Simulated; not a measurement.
## Electron-phonon data for LuIr2 (Fd-3m)

Given:

```
Ir2Lu
1.0
    0.00000     3.71293     3.71293
    3.71293     0.00000     3.71293
    3.71293     3.71293     0.00000
Lu Ir
2 4
Direct
  0.75000   0.75000   0.75000
  0.50000   0.50000   0.50000
  0.12500   0.62500   0.12500
  0.12500   0.12500   0.12500
  0.62500   0.12500   0.12500
  0.12500   0.12500   0.62500
```

Level of theory: PBEsol, DFPT electron-phonon coupling, linearised Boltzmann equation (plane waves, PAW, scalar-relativistic). Geometry: relaxed with this functional, without spin-orbit coupling.

```json
{
  "resistivity at 300 K": "77 μΩ·cm",
  "resistivity at 77 K": "16.3 μΩ·cm",
  "electron mean free path at 300 K (weighted by the current that each state carries)": "3.5 nm",
  "drude_plasma_energy": "2.6 eV"
}
```

A metal at this level (no band gap). Only scattering by harmonic phonons is included (no impurities, grain boundaries, electron-electron scattering or thermal expansion). Spin-orbit coupling is left out, which matters with elements this heavy. Halving the electron mesh (20x20x20) moves the resistivity by up to 2 % at 300 K, the mean free path by up to 5 %. Smearing 0.20 eV; phonons on a 3x3x3 q mesh, which this run doesn't test and which matters most at low temperature.

Formula and space group known from diffraction (Crystallography Open Database), not checked to be the room-temperature form: LuIr2 (Fd-3m).
